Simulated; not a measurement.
Start from PbTiO$_{3}$ (space group P4mm, No. 99; a = 3.842 Å, c = 4.487 Å).

Level of theory: r2SCAN, no spin-orbit coupling.

One change was made to it. Results:

The c/a ratio shrinks by 0.166 to 1.002; the smallest direct gap falls by 1.83 eV, from 3.16 eV to 1.33 eV; the volume per atom drops by 3.60 Å³ (13.25 Å³ → 9.65 Å³).

Task: Which change produced these results?
A) pressure −2 GPa
B) pressure 75 GPa
C) pressure 7 GPa

Result: B, pressure 75 GPa. For comparison, the smallest direct gap in the other runs: pressure 7 GPa gives 2.18 eV; pressure −2 GPa gives 3.35 eV.

Spin-orbit coupling, missing from the scalar runs, can matter with Pb. Load acts through the strain it causes; cell and atoms are relaxed under it. Whether these cells are dynamically stable was not tested. Competing high-pressure phases were not computed. The final runs are not spin-polarised. Along this pressure series the structure jumps between pressure 30 GPa and pressure 50 GPa; cells beyond that are another form of it.
